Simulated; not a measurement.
Si (Fd-3m) under hydrostatic pressure: band gap by PBEsol with spin-orbit coupling, rigid bands (plane waves, PAW). The unloaded cell, whose axes the loads refer to:

```
CELL_PARAMETERS angstrom
      0.00000     2.71691     2.71691
      2.71691     0.00000     2.71691
      2.71691     2.71691     0.00000
ATOMIC_POSITIONS crystal
  Si 0.25000 0.25000 0.25000
  Si 0.00000 0.00000 0.00000
```

```json
[
 {"hydrostatic pressure (GPa)": "-2", "volume per atom (Å³)": "20.51", "band gap (eV)": "0.49"},
 {"hydrostatic pressure (GPa)": "0", "volume per atom (Å³)": "20.06", "band gap (eV)": "0.45"},
 {"hydrostatic pressure (GPa)": "2", "volume per atom (Å³)": "19.65", "band gap (eV)": "0.41"},
 {"hydrostatic pressure (GPa)": "5", "volume per atom (Å³)": "19.11", "band gap (eV)": "?"}
]
```

Problem. Fit a straight line to band gap against the load over the rows given, and predict the row at 5 GPa.

Solution. The means are x̄ = 0.000 GPa and ȳ = 0.4500; Σ(x − x̄)(y − ȳ) = -0.1600 and Σ(x − x̄)² = 8.000, so the slope is -20.0 meV per GPa, and the rows given, as rounded, lie on the line. At 5 GPa the line gives 0.35 eV; the calculation gives 0.36 eV, 2.8 % from it.

Problem. From the three rows with a given gap (-2, 0 and 2 GPa), what volume deformation potential dE_g/d ln V follows?

Solution. A line through E_g against ln V has the slope 1.9 eV, so the gap narrows under compression.

 Stresses and pressures are the targets of the relaxation. Gaps are resolved to about 0.01 eV. The structure type is held at every load. Geometry: cell and atoms relaxed with PBEsol.
